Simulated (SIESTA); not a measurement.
Input and output of a relaxation of the atoms for KPO4 (P1, 12 atoms in the cell) (SIESTA).

Computed with GGA PBEsol, numerical atomic orbitals DZP, PseudoDojo PBEsol standard norm-conserving potentials (rewritten from UPF to PSML) in SIESTA.

The change in words: atoms moved at random; MD.TypeOfRun: default → Broyden; MD.Steps: default → 40; MD.MaxForceTol: default → 0.005 eV/Ang. Reference geometry:
```yaml
crystal:
  lattice:
    - [-4.13723, 4.13723, 3.48908]
    - [4.13723, -4.13723, 3.48908]
    - [4.13723, 4.13723, -3.48908]
  atoms:
    - { symbol: K, position: [0.50000, 0.50000, 0.00000] }
    - { symbol: K, position: [0.25000, 0.75000, 0.50000] }
    - { symbol: P, position: [0.00000, 0.00000, 0.00000] }
    - { symbol: P, position: [0.75000, 0.25000, 0.50000] }
    - { symbol: O, position: [0.03327, 0.08346, 0.81225] }
    - { symbol: O, position: [0.91654, 0.72879, 0.94981] }
    - { symbol: O, position: [0.27121, 0.22102, 0.18775] }
    - { symbol: O, position: [0.77898, 0.96673, 0.05019] }
    - { symbol: O, position: [0.71673, 0.02898, 0.55019] }
    - { symbol: O, position: [0.83346, 0.28327, 0.31225] }
    - { symbol: O, position: [0.47879, 0.16654, 0.44981] }
    - { symbol: O, position: [0.97102, 0.52121, 0.68775] }
```

Reference input (self-consistent single point, DFT, GGA PBEsol, numerical atomic orbitals DZP, PseudoDojo PBEsol standard norm-conserving potentials (rewritten from UPF to PSML)): XC.functional = GGA; XC.authors = PBEsol; potentials = PseudoDojo PBEsol standard; PAO.BasisSize = DZP; PAO.EnergyShift = 0.01 Ry; MeshCutoff = 400 Ry; kgrid.MonkhorstPack = 3 3 3; OccupationFunction = FD; ElectronicTemperature = 1160.45 K; MaxSCFIterations = 150; SCF.Mixer.Method = Pulay; SCF.Mixer.Weight = 0.2. This run's input differs from it in these lines:

```diff
@@ -19,14 +19,14 @@
 %block AtomicCoordinatesAndAtomicSpecies
-     0.000000000    0.000000000    3.489080000  1
-     4.137230000    0.000000000    1.744540000  1
-     0.000000000    0.000000000    0.000000000  2
-    -0.000000000    4.137230000    1.744540000  2
-     3.568112641    3.152817494   -2.426724922  3
-     3.152817494    4.706347359    2.426724922  3
-     0.569117359    0.984412506    1.062355078  3
-     0.984412506   -0.569117359    5.915804922  3
-    -0.569117359    5.121642506    0.682184922  3
-    -0.984412506    3.568112641    2.806895078  3
-     0.569117359    3.152817494    0.682184922  3
-     0.984412506    4.706347359    2.806895078  3
+    -0.044677947   -0.004215837    3.493312254  1
+     4.148326051   -0.030689972    1.710479601  1
+    -0.022974038   -0.058744529   -0.012829347  2
+    -0.061189632    4.246113619    1.691010535  2
+     3.588414029    3.221003181   -2.327080286  3
+     3.159772177    4.699384401    2.390190765  3
+     0.594561323    1.019041121    0.996404488  3
+     1.055601823   -0.533607514    5.964920701  3
+    -0.609049903    5.073518247    0.710579055  3
+    -0.913678285    3.526430049    2.780269909  3
+     0.593464957    3.166052493    0.670583731  3
+     0.923123581    4.636337153    2.866628128  3
 %endblock AtomicCoordinatesAndAtomicSpecies
@@ -52,2 +52,5 @@
 Diag.ParallelOverK           true
+MD.TypeOfRun                 Broyden
+MD.Steps                     40
+MD.MaxForceTol               0.005 eV/Ang
 WriteForces                  true
```

Output (repeated stretches shortened):

```
        iscf     Eharris(eV)        E_KS(eV)     FreeEng(eV)     dDmax    Ef(eV) dHmax(eV)
   scf:    1    -5572.981895    -5584.139604    -5584.216894  1.654304 -7.506720  7.209414
   scf:    2    -5586.729545    -5587.336379    -5587.457806  0.192524 -7.031875  4.907799
   scf:    3    -5587.117067    -5588.410875    -5588.515464  0.182385 -6.813089  3.444852
   scf:    4    -5588.821247    -5589.090606    -5589.210630  0.099839 -6.558538  1.546416
   scf:    5    -5589.170254    -5589.258887    -5589.394799  0.061466 -6.446330  0.757144
   [... 8 lines left out ...]
   scf:   14    -5589.276204    -5589.275938    -5589.438476  0.000452 -6.331367  0.006572
   scf:   15    -5589.276204    -5589.276072    -5589.438477  0.000169 -6.330793  0.003507
   scf:   16    -5589.276036    -5589.276054    -5589.438478  0.000101 -6.330485  0.001130
   scf:   17    -5589.276044    -5589.276049    -5589.438478  0.000049 -6.330381  0.000669
SCF Convergence by DM+H criterion
max |DM_out - DM_in|         :     0.0000489840
max |H_out - H_in|      (eV) :     0.0006693486
SCF cycle converged after 17 iterations

Using DM_out to compute the final energy and forces

siesta: E_KS(eV) =            -5589.2760

siesta: E_KS - E_eggbox =     -5589.2760

siesta: Atomic forces (eV/Ang):
     1    0.076397    0.097657    0.116260
   [... lines left out ...]
outcell: Cell volume (Ang**3)        :    238.8858
        iscf     Eharris(eV)        E_KS(eV)     FreeEng(eV)     dDmax    Ef(eV) dHmax(eV)
siesta: FreeEng =     -5590.434110
   [... lines left out ...]
siesta:      7   -0.010247   -0.013921    0.008676
siesta:      8    0.018451    0.030140   -0.018438
siesta:      9    0.026671   -0.001757   -0.014029
siesta:     10   -0.019464    0.040004    0.002670
siesta:     11   -0.029927   -0.027550    0.014360
siesta:     12   -0.001846   -0.011169    0.006504
siesta: ----------------------------------------
siesta:    Tot   -0.002930   -0.001214    0.000816

siesta: Stress tensor (static) (eV/Ang**3):
siesta:     0.013471   -0.000491   -0.000307
siesta:    -0.000491    0.013699   -0.000390
siesta:    -0.000307   -0.000390    0.010467

siesta: Cell volume =        238.885753 Ang**3

siesta: Pressure (static):
siesta:                Solid            Molecule  Units
siesta:          -0.00013664         -0.00013340  Ry/Bohr**3
siesta:          -0.01254555         -0.01224852  eV/Ang**3
siesta:         -20.10018718        -19.62428740  kBar
```

The relaxation ended unconverged: it used up its 40 steps with the largest force still at 0.045 eV/Å, above the threshold of 0.005 eV/Å.

The starting cell comes from a database of computed structures (which also holds hypothetical and non-ambient phases and stackings), without a prior relaxation at this level. This KPO4 is hypothetical: it has the framework of KH2PO4 without the hydrogen, which leaves each phosphate two electrons short of a closed shell. The run was not spin-polarised, so magnetic states, which such holes on oxygen can favour, were not tried. For this run, on top of that: atoms moved at random. Values carry the incompleteness of an atom-centred basis.

Cost on one core of a shared machine: roughly 20 min.
